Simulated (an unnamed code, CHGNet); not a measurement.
For corundum Ti2O3, the machine-learned potential CHGNet-r²SCAN (trained on r²SCAN data) gives:

| Property | Value |
|---|---|
| lattice constant a | 5.115 Å |
| lattice parameter c | 13.727 Å |

### Question
What does r²SCAN (unnamed code, PAW) give for the same quantities?

### Answer

- lattice constant a: 5.093 Å (decreases by 0.4 %)
- lattice parameter c: 13.776 Å (rises by 0.4 %)

The r²SCAN run was started antiferromagnetic but lost its moments, so its cell is that of a non-magnetic, metallic state; other magnetic orders may give another cell.

Changes are worked out from the printed values.

Unless a cell is named, each level is at its own relaxed cell (CHGNet-r²SCAN 10.37, r²SCAN 10.31 Å³/atom).

The unnamed code's density-functional and Hartree–Fock values are scalar-relativistic unless marked +SOC, with PAW data made under PBE.
